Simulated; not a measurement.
Functionals compared on the (11-23) surface of hcp Cd in its 1x1 cell, outermost plane spacing 0.59 Å in the ideal cut, in the program (plane waves, PAW). The structure was relaxed with PBE; the other rows are single points on it, each with its references at the same level. Cutoff 420 eV (500 eV for r2SCAN).

Set-up: 18 atoms, 10.1 Å thick at the start (thin: gaps and levels are the slab's own); mesh 8x5x1; 0.1 eV smearing; dipole correction on; all atoms relaxed, moving by up to 1.3 Å, so that the thin slab rebuilt itself and all values are for this rebuilt slab, not for a nearly ideal (11-23) cut; start symmetry kept, larger cells not searched; no spin, no spin-orbit, no U. These notes are the PBE run's.

```
functional  surface energy (J/m²)  work function of the top face (eV)         rough cost of the single point
----------  ---------------------  ----------------------------------  -------------------------------------
PBE                          0.36                                3.93                                      –
LDA                          0.57                                4.28            very roughly 8 core-minutes
PBEsol                          ?                                   ?  about 7 core-minutes (a rough figure)
RPBE                         0.24                                3.77                 roughly 7 core-minutes
r2SCAN                       0.46                                3.98                roughly 16 core-minutes
```

Task: What belongs in the gaps?

Result: 
- PBEsol, surface energy (J/m²): 0.52
- PBEsol, work function of the top face (eV): 4.05

The program is a code for electronic structure.
